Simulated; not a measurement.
For WO3 (P4/nmm, No. 129; high-temperature phase), PBE (plane waves, PAW) gives:

```
Quantity                    Value
-------------------  ------------
lattice constant a        5.343 Å
lattice parameter c       4.017 Å
cohesive energy      6.61 eV/atom
```

Task: What does PBE-D3(BJ) (PAW) give for the same quantities?

Result: 
- lattice constant a: 5.326 Å (drops by 0.3 %)
- lattice parameter c: 4.010 Å (shrinks by 0.2 %)
- cohesive energy: 6.78 eV/atom (rises by 0.17 eV/atom)

Changes are worked out from the printed values.

Unless a cell is named, each level is at its own relaxed cell (PBE 14.33, PBE-D3(BJ) 14.22 Å³/atom).

Levels without +SOC leave out spin–orbit coupling, which shifts energies and cells of such heavy elements.

Caveats: a distance lies near a switch of the dispersion term, which can move the cell (PBE-D3(BJ)). The program's density-functional and Hartree–Fock values are scalar-relativistic unless marked +SOC, with PAW data made under PBE.
